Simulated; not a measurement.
# In(As,Sb): In₈As₇Sb

A 16-atom cell of In(As,Sb) started in the zinc blende structure, site fractions As 0.875, Sb 0.125, short-range order -0.14 in the first shell of the mixed sites (0 is random, a negative value favours unlike neighbours), space group F-43m at the end, an ordered arrangement that its symmetry holds.

The mixing enthalpy is taken against the end members in the zinc blende type, relaxed in the same cell and mesh.

Computed with PBE (plane waves to 420 eV, PAW). No spin–orbit coupling; with elements this heavy it can move edges by tenths of an eV. Its k-point mesh 4×4×4, Fermi–Dirac width 0.01 eV.

```
Item                                                                                                    Value
----------------------------------------------------------  -------------------------------------------------
volume per atom                                                                                      30.45 Å³
As–In bonds                                                      2.692 Å on average, from 2.677 to 2.704 (28)
In–Sb bonds                                                       2.798 Å on average, from 2.798 to 2.798 (4)
mixing enthalpy per site of the mixed sublattice                                                       22 meV
departure of the mean lattice parameter from Vegard's line  under 0.15 %, inside the noise of the relaxations
PBE gap over the mesh and listed points off it                                            closed or nearly so
```

```yaml
crystal:
  lattice:
    - [0.00000, 6.24527, 6.24527]
    - [6.24527, 0.00000, 6.24527]
    - [6.24527, 6.24527, 0.00000]
  atoms:
    - { symbol: In, position: [0.00032, 0.00032, 0.99903] }
    - { symbol: In, position: [0.00032, 0.00032, 0.50032] }
    - { symbol: In, position: [0.01305, 0.49565, 0.99565] }
    - { symbol: In, position: [0.00032, 0.49903, 0.50032] }
    - { symbol: In, position: [0.49565, 0.01305, 0.99565] }
    - { symbol: In, position: [0.49903, 0.00032, 0.50032] }
    - { symbol: In, position: [0.49565, 0.49565, 0.99565] }
    - { symbol: In, position: [0.49565, 0.49565, 0.51305] }
    - { symbol: As, position: [0.12469, 0.12469, 0.12531] }
    - { symbol: As, position: [0.12500, 0.12500, 0.62500] }
    - { symbol: As, position: [0.12469, 0.62531, 0.12531] }
    - { symbol: As, position: [0.12469, 0.62531, 0.62469] }
    - { symbol: As, position: [0.62531, 0.12469, 0.12531] }
    - { symbol: As, position: [0.62531, 0.12469, 0.62469] }
    - { symbol: Sb, position: [0.62500, 0.62500, 0.12500] }
    - { symbol: As, position: [0.62531, 0.62531, 0.62469] }
```
